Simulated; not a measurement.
Consider a periodic stack without vacuum, tetragonal WSi2 (1 0 0) on silicon (1 1 1) (film strained to the substrate, started from cuts of the bulks and a machine-learned relaxation; slabs Si40 and W12Si24, which can lie off the formulas): substrate slab Si40, film W12Si24, surface cells [[-2, 1], [0, -2]] and [[2, 0], [0, 1]], film strained by -1.7 and +3.7 %, outermost planes Si/Si and SiW/SiW as cut, which need not be the usual terminations and can put a slab off its formula. Its start:

```xyz
76
Lattice="6.6992 0.0000 -0.0475 -0.0001 7.7357 -0.0208 -2.7053 -2.8084 25.8882" Properties=species:S:1:pos:R:3 pbc="T T T"
Si     2.3764     0.4433     0.8304
Si     2.3685     4.2427     0.4329
Si     5.7188     6.8770     0.6172
Si     5.7233     1.6553     0.6237
Si     2.4068     0.4216     3.1285
Si     2.3795     4.2809     2.8640
Si     5.7311     6.2840     2.9071
Si     5.7317     2.2773     2.9080
Si     4.6331     4.2840     3.6000
Si     4.6361     0.4207     3.8664
Si     1.2596     2.3772     3.7664
Si     1.2692     6.1956     3.7412
Si     4.6434     4.3041     6.0083
Si     4.6181     0.4403     6.2044
Si     1.2589     2.3672     6.1431
Si     1.2794     6.2052     6.1142
Si     0.1713     0.4041     6.9469
Si     0.1574     4.2979     6.9309
Si     3.5251     6.2079     6.8893
Si     3.5037     2.4164     6.8939
Si     0.1925     0.3790     9.3082
Si     0.2071     4.2931     9.3012
Si     3.5664     6.2328     9.2635
Si     3.5291     2.4405     9.2644
Si     2.4307     4.3692    10.1492
Si     2.4474     0.4642     9.9876
Si    -0.9156     2.3432    10.0159
Si    -0.9114     6.1778    10.1614
Si     2.4075     4.4479    12.5524
Si     2.4084     0.5197    12.3293
Si    -0.9471     2.2994    12.3566
Si    -0.9376     6.1114    12.5655
Si     4.6305     0.3594    13.1016
Si     4.6352     4.1039    13.3272
Si     1.2888     6.4603    13.3436
Si     1.2836     2.4620    13.1164
Si     4.5913     0.2231    15.4250
Si     4.6060     2.8813    15.4773
Si     1.2579    -0.0400    15.5057
Si     1.2492     2.6069    15.4416
W      4.6300     5.2920    18.6078
W      1.2849     5.2888    18.6245
Si    -0.4482    -1.2478    16.9396
Si     2.9949    -1.2547    16.8901
Si     4.6270     0.1190    18.5496
Si     1.2817     0.1125    18.5556
W     -0.4161     1.4161    16.9814
W      2.9342     1.4172    16.9725
Si     4.6299     2.7328    18.5251
Si     1.2748     2.7256    18.5646
Si    -0.3590     4.0918    16.9004
Si     2.9025     4.0824    16.8982
W     -2.0380     5.3001    21.8102
W      1.2951     5.2990    21.7792
Si    -0.3843    -1.1607    20.2013
Si     2.9713    -1.1589    20.1798
Si    -2.0366     0.1515    21.7931
Si     1.2938     0.1486    21.7667
W     -0.3815     1.4269    20.1615
W      2.9677     1.4274    20.1813
Si    -2.0337     2.7153    21.7830
Si     1.2905     2.7138    21.7630
Si    -0.3804     4.0167    20.1831
Si     2.9633     4.0120    20.1681
W     -2.0592    -2.4282    24.9919
W      1.3766    -2.4252    24.9595
Si    -0.3561    -1.1293    23.4432
Si     2.9914    -1.1390    23.3630
Si    -2.0360     0.1803    25.0359
Si     1.3349     0.1754    25.0150
W     -0.3618     1.4359    23.2856
W      2.9895     1.4369    23.4128
Si    -2.0388     2.6965    25.0311
Si     1.3351     2.7029    25.0142
Si    -0.3572     3.9988    23.4328
Si     2.9897     4.0116    23.3439
```

The start comes from a machine-learned potential followed by six earlier steps of this same relaxation, so it already lies close to the relaxed geometry. The result is one local minimum, with the in-plane cell held and forces under 0.04 eV/Å; the film can end far from its bulk form.

These are PBE (plane waves to 420 eV, PAW) values and carry that method's errors. Spin–orbit coupling is left out; the runs are not spin-polarised. Its k-point mesh 4×4×1, Fermi–Dirac width 0.05 eV.

Question: Read the geometry of the relaxed interface off the nearly relaxed start above, which changes only slightly in the last steps.

Answer: 
* **interface area**: 51.8 Å²
* **period**: 25.87 Å
* **heights between the nearest atoms of the two slabs at the two interfaces**: 1.39 and 1.29 Å
* **Si–Si contacts across the interfaces within 1.22 times the sum of covalent radii**: 16, mean 2.57 Å
* **Si–W contacts across the interfaces within 1.22 times the sum of covalent radii**: 15, mean 2.61 Å
